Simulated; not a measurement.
# PtS2, response to strain

The reference is PtS2 in the CdI2 type structure (space group P-3m1, No. 164; a = 3.560 Å, c = 4.382 Å; layered; relaxed with 0.1 eV smearing). At this level the layers are pulled much too close together: c is far shorter than in real PtS2, and the cell is a metal, whereas bulk PtS2 is a semiconductor. The strain response below is that of this collapsed cell. Axes: x lies along a and z along c of the hexagonal cell.

Strains are applied to the cell and any free atomic positions relax; under biaxial strain the out-of-plane vector relaxes too.

Computed with PBEsol-D3(BJ), no spin-orbit coupling.

Notes on the quantities. pressure: mean of the normal stresses, compression positive.

```json
[
 {"change": "base", "out-of-plane strain": "–", "shortest interatomic distance": "2.374 Å", "pressure": "0.0 GPa"},
 {"change": "biaxial strain −3.00 %, plane normal [001], relaxed out of plane", "out-of-plane strain": "+3.79 %", "shortest interatomic distance": "2.354 Å", "pressure": "6.0 GPa"},
 {"change": "biaxial strain −2.50 %, plane normal [001], relaxed out of plane", "out-of-plane strain": "+3.08 %", "shortest interatomic distance": "2.357 Å", "pressure": "5.0 GPa"},
 {"change": "biaxial strain −1.50 %, plane normal [001], relaxed out of plane", "out-of-plane strain": "+1.76 %", "shortest interatomic distance": "2.363 Å", "pressure": "3.0 GPa"},
 {"change": "biaxial strain −1.00 %, plane normal [001], relaxed out of plane", "out-of-plane strain": "+1.15 %", "shortest interatomic distance": "2.367 Å", "pressure": "2.0 GPa"},
 {"change": "biaxial strain −0.50 %, plane normal [001], relaxed out of plane", "out-of-plane strain": "+0.55 %", "shortest interatomic distance": "2.371 Å", "pressure": "1.0 GPa"},
 {"change": "biaxial strain +0.50 %, plane normal [001], relaxed out of plane", "out-of-plane strain": "-0.55 %", "shortest interatomic distance": "2.378 Å", "pressure": "-1.0 GPa"},
 {"change": "biaxial strain +1.50 %, plane normal [001], relaxed out of plane", "out-of-plane strain": "-1.63 %", "shortest interatomic distance": "2.387 Å", "pressure": "-2.8 GPa"},
 {"change": "biaxial strain +2.50 %, plane normal [001], relaxed out of plane", "out-of-plane strain": "-2.67 %", "shortest interatomic distance": "2.395 Å", "pressure": "-4.6 GPa"},
 {"change": "biaxial strain +3.00 %, plane normal [001], relaxed out of plane", "out-of-plane strain": "-3.17 %", "shortest interatomic distance": "2.400 Å", "pressure": "-5.4 GPa"}
]
```

No phonon test of stability was made. All final runs are without spin polarisation.
